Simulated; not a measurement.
Base system: an 18-atom supercell of TaSi₂ (space group P6_222, No. 180; a = 4.760 Å, c = 6.562 Å) at its relaxed geometry.

All numbers come from PBEsol (PAW; 420 eV plane waves; without spin-orbit coupling), earlier PAW set.

For the base:

Pressure: 0.0 GPa

It is then changed as follows: one Si atom is added in an open site, starting 1.71 Å from the nearest host atom, atoms relaxed at fixed cell, starting from a slightly rattled geometry.

### Question
What happens to the final site of the added atom and pressure?

### Answer
The final site of the added atom amounts to 4 Si at 2.17–2.19 Å and 4 Ta at 2.59–2.67 Å; the pressure goes from zero to 14.7 GPa.

In so small a cell the defect repeats every few ångströms: this is an ordered compound, not a dilute defect. The final runs are not spin-polarised. The defect cell is not spin-polarised.
